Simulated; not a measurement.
A structure of GaS on MoTe2 (MoTe2 trigonal-prismatic (1H); with Te of the lower layer towards S of the upper; layers strained to one cell) off equilibrium:

```xyz
7
Lattice="3.5036 0.0000 0.0000 -1.7518 3.0342 0.0000 0.0000 0.0000 29.3600" Properties=species:S:1:pos:R:3 pbc="T T T"
Te     1.7518     1.0114     9.0000
Mo     0.0000     2.0228    10.8100
Te     1.7518     1.0114    12.6200
S      1.7518     1.0114    15.7200
Ga     0.0000     0.0000    16.8100
Ga     0.0000     0.0000    19.2700
S      1.7518     1.0114    20.3600
```

The numbers are results of PBE+D3(BJ) (plane waves to 420 eV, PAW), not measurements. Scalar-relativistic, without spin–orbit coupling; the runs are not spin-polarised. Its k-point mesh 9×9×1, Fermi–Dirac width 0.01 eV. A dipole correction is on.

Question: What forces act on the atoms (eV/Å, in the order given)?

Answer: 
```csv
atom,Fx,Fy,Fz
Te1,0.000,0.000,-0.078
Mo2,0.000,0.000,-0.112
Te3,0.000,0.000,-0.688
S4,0.000,0.000,0.228
Ga5,0.000,0.000,0.714
Ga6,0.000,0.000,-0.491
S7,0.000,0.000,0.428
```
